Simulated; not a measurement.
**O on the 1x1 (110) surface of zinc-blende GaAs (cut with top plane As + Ga), one in a 2x1 cell, started at the site 'hollow As-As-Ga-Ga'**

Host crystal: zinc-blende GaAs, with a band gap (PBE, scalar-relativistic without spin-orbit coupling).

The numbers are results of PBE (plane waves to 420 eV, PAW), not measurements.

Set-up: 21 atoms, 8.6 Å thick at the start under the adsorbate (thin: gaps and levels are the slab's own); mesh 3x4x1; 0.01 eV smearing; dipole correction on; 8 atoms held, the rest relaxed; symmetry of the start imposed; spin-polarised, ending with about 0.7 μB a cell, a value that depends on the mesh; orders that need a larger cell were not tried, no spin-orbit, no U, no dispersion correction. The slab shows no gap over 0.04 eV on its mesh. At the end it is bonded to 2 Ga. In PBE this state lies 0.48 eV over the lowest of the starts that converged ('bridge As-Ga (span 5.0 Å)').

```
Item                                                                                                                                              Value
--------------------------------------------------------------------------------------  ---------------------------------------------------------------
adsorption energy against ½ O2(g)                                                                                                             -0.069 eV
work function of the top face                                                                                                                   5.17 eV
change of the step from the bottom to the top vacuum level, against the clean slab                                                              0.26 eV
energy released by relaxation                                                                                                                   2.15 eV
height of the binding atom over the mean of the host atoms within 0.3 Å of the top one                                                          0.374 Å
nearest host atoms of the binding atom                                                                         Ga at 1.92 Å, Ga at 1.92 Å, As at 2.80 Å
largest move of a host atom                                                                                                                      0.65 Å
note                                                                                    in the relaxation the adsorbate left its starting site by 0.6 Å
cost                                                                                                                     around 50 core-minutes (rough)
```

A negative adsorption energy means that the adsorbate is more stable on the surface than in its reference.
